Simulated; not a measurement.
Ge (diamond structure), cut as sphere centred on an atom, 35 Ge atoms under an ending of 36 H atoms (Ge35H36), 1.17 nm across

Computed with PBE (plane waves to 420 eV, PAW).

k-points: zone centre alone; occupations: Fermi-Dirac, 0.020 eV; spin polarisation not allowed. Spin-orbit coupling is left out.

 The relaxation kept the symmetry of its start, so a lower minimum of less symmetry isn't excluded.

Levels round the gap, from the highest filled one. The participation number counts the atoms that a level spreads over, the last column its weight on the outer atoms and the ending.

```json
[
 {"level": "filled, level 256", "E (eV)": "-0.34", "participation number": "56", "weight": "0.90"},
 {"level": "filled, level 257", "E (eV)": "-0.34", "participation number": "56", "weight": "0.90"},
 {"level": "filled, level 258", "E (eV)": "-0.10", "participation number": "50", "weight": "0.92"},
 {"level": "filled, level 259", "E (eV)": "-0.10", "participation number": "50", "weight": "0.92"},
 {"level": "filled, level 260", "E (eV)": "-0.10", "participation number": "50", "weight": "0.92"},
 {"level": "filled, level 261", "E (eV)": "0.00", "participation number": "36", "weight": "0.70"},
 {"level": "filled, level 262", "E (eV)": "0.00", "participation number": "36", "weight": "0.70"},
 {"level": "filled, level 263", "E (eV)": "0.00", "participation number": "36", "weight": "0.70"},
 {"level": "empty, level 264", "E (eV)": "3.42", "participation number": "57", "weight": "0.89"},
 {"level": "empty, level 265", "E (eV)": "3.49", "participation number": "56", "weight": "0.86"},
 {"level": "empty, level 266", "E (eV)": "3.49", "participation number": "56", "weight": "0.86"},
 {"level": "empty, level 267", "E (eV)": "3.49", "participation number": "56", "weight": "0.86"},
 {"level": "empty, level 268", "E (eV)": "3.54", "participation number": "47", "weight": "0.84"},
 {"level": "empty, level 269", "E (eV)": "3.66", "participation number": "22", "weight": "0.57"},
 {"level": "empty, level 270", "E (eV)": "3.68", "participation number": "60", "weight": "0.89"},
 {"level": "empty, level 271", "E (eV)": "3.68", "participation number": "60", "weight": "0.89"}
]
```
